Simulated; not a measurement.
Consider this model of amorphous Si28C16N24H16.

```xyz
84
Lattice="9.9654 0.0000 0.0000 0.0000 9.9654 0.0000 0.0000 0.0000 9.9654" Properties=species:S:1:pos:R:3 pbc="T T T"
Si     3.7895     8.6454     3.0956
Si     8.6508     0.7224     5.0924
Si     1.9744     4.6806     1.6083
Si     8.1848     3.6979     9.6772
Si     1.8850     0.7234     7.4980
Si     1.9491     1.0934     5.0205
Si     8.8835     2.0146     1.1565
Si     3.4394     5.4562     4.3433
Si     6.8586     0.2470     0.6237
Si     3.4214     6.2091     8.6104
Si     4.4128     2.5654     6.3953
Si     0.3266     2.4631     2.9438
Si     8.3964     3.6732     6.3700
Si     6.4923     4.0750     4.3994
Si     1.7652     6.9962     3.1316
Si     7.2581     6.6775     5.7053
Si     8.0082     6.8193     8.7271
Si     9.3826     0.4577     9.3157
Si     7.0291     1.8397     7.6850
Si     0.6391     4.5196     4.1419
Si     1.4356     8.0837     0.7870
Si     7.2003     8.6486     2.9488
Si     2.0907     0.2792     9.8454
Si     9.1045     8.3500     0.2635
Si     1.0963     6.7369     5.9076
Si     6.1398     1.2604     3.4724
Si     5.3759     8.5543     7.3346
Si     5.3626     4.1209     8.4177
C      9.1666     9.7292     6.6692
C      6.8880     1.8756     1.6376
C      6.7096     3.2296     0.9425
C      6.5680     4.4472     1.6009
C      7.4484     2.0787     5.7925
C      7.1340     9.1050     8.0111
C      2.0501     8.2818     6.0658
C      4.2397     0.4911     3.6365
C      7.3433     0.3886     8.8121
C      9.0351     5.3135     9.4022
C      3.4082     5.3123     6.9386
C      8.1783     8.7399     7.1624
C      5.3628     8.6997     2.0976
C      9.9294     0.5868     7.5169
C      3.4900     4.1979     0.6552
C      6.0871     2.3904     5.0075
N      7.3901     0.0612     3.9809
N      2.6898     1.9938     6.4131
N      0.0730     4.1267     5.8416
N      4.3602     7.6470     8.5347
N      5.7330     7.3562     6.0376
N      1.7071     6.4512     1.5092
N      0.5437     6.3502     4.2147
N      5.3823     2.3919     7.8552
N      0.2949     1.2922     4.3522
N      2.6298     5.6366     5.8997
N      3.3360     1.3366     3.9909
N      5.3522     9.3813     1.0052
N      2.3269     4.5468     3.4161
N      3.9368     4.6998     9.4649
N      7.6908     7.1450     3.8898
N      7.3885     4.9390     5.6097
N      6.6940     4.7454     2.9193
N      1.9595     8.7068     2.6003
N      8.3182     7.3084     6.9128
N      4.2850     4.3236     6.9007
N      8.1584     3.1650     8.0191
N      7.9829     8.9953     1.4585
N      3.4608     7.0323     3.6923
N      2.0177     9.6123     6.0386
H      2.6686     7.9529     6.9279
H      7.3053     6.2564     3.3645
H      4.8097     4.8765     4.5669
H      1.6957     2.1894     2.4095
H      9.8886     5.0285     8.7602
H      8.7344     7.0004     3.8622
H      3.8684     3.1916     0.8934
H      1.4347     9.5322     2.9118
H      0.7950     3.5938     6.3479
H      9.4692     5.7268     0.3575
H      4.9504     6.7505     0.9674
H      5.0283     7.4038     5.3029
H      6.5118     5.3228     0.9406
H      1.9971     6.4807     8.9515
H      4.6403     6.2701     1.4567
H      4.1613     8.2840     9.3233
```

Method: PBE, scalar-relativistic without spin-orbit coupling (plane waves to 420 eV, PAW).

Preparation: random packing, a CHGNet melt and quench, and a DFT relaxation. N atoms were pushed apart under 1.9 Å during the dynamics, to hinder bonds among them. The hot cell started wider than the set density and was brought back towards it in steps. It is the lowest in DFT energy of 2 quenches. It is a model cell: composition and starting density were chosen by hand, and all elements were melted together. No dispersion term was used. Its density started from a set value of 2.23 and ended at 2.23 g/cm³. The quench (nominally 630 K/ps over its main leg) was far faster than any real one, so the model tends to hold more defects than a real film. A cell of this size samples the disorder only roughly. The volume was held where the preparation left it, at a PBE pressure of -1.2 GPa (tension). Stress components on the final sampling reach 3.3 GPa. On a 2×2×2 Γ-centred mesh force components of up to 0.26 eV/Å stay, since the relaxation ran on the zone centre alone.

Cut-offs for bonds: Si-Si 2.60 Å, Si-C 2.19 Å, Si-N 2.14 Å, Si-H 1.70 Å, C-C 1.78 Å, C-N 1.64 Å, C-H 1.32 Å, N-N 1.70 Å, N-H 1.30 Å, H-H 0.90 Å. Two cations that share two anions don't count as bonded, nor two that share one unless they lie closer than Si-Si 2.38 Å, Si-C 2.00 Å, C-C 1.63 Å.

### Question
Give the coordination numbers, mean bond lengths and angles.

### Answer

| Quantity | Value |
|---|---|
| Mean coordination of Si | 3.71 (1 with 2, 6 with 3, 21 with 4) |
| Mean coordination of C | 3.31 (11 with 3, 5 with 4) |
| Mean coordination of N | 2.96 (3 with 2, 19 with 3, 2 with 4) |
| Mean coordination of H | 1.00 (16 with 1) |
| Mean Si-N bond | 1.796 Å (spread 0.063 Å, 57 counted) |
| Mean Si-C bond | 1.944 Å (spread 0.089 Å, 26 counted) |
| Mean Si-Si bond | 2.375 Å (spread 0.051 Å, 9 counted) |
| Mean C-C bond | 1.473 Å (spread 0.074 Å, 7 counted) |
| Bond angle at Si | mean 108.6°, spread 14.6° |
| Bond angle at C | mean 113.5°, spread 11.0° |
| Bond angle at N | mean 115.9°, spread 16.6° |

The cell holds free molecules (1 H2).
